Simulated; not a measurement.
Take CaSe in the rock salt structure (space group Fm-3m, No. 225; a = 5.9579 Å) as the base. Axes: x, y, z lie along the cube axes.

Computed with PBE, spin-orbit coupling left out.

Perturbation: the cell is stretched by 1.00 % along z with no lateral relaxation, atoms relaxed at fixed cell.

**Question.** Predict the stress tensor and what it implies for the stiffness.

**Answer.** Stress of the strained cell less that of the base (GPa, compression positive):
```
  -0.19    0.00    0.00
   0.00   -0.19    0.00
   0.00    0.00   -0.98
```

Then −Δσ_ii/ε with ε = 0.0100 gives relaxed-ion elastic constants: C33 ≈ 98 GPa.

Whether these cells are dynamically stable was not tested.
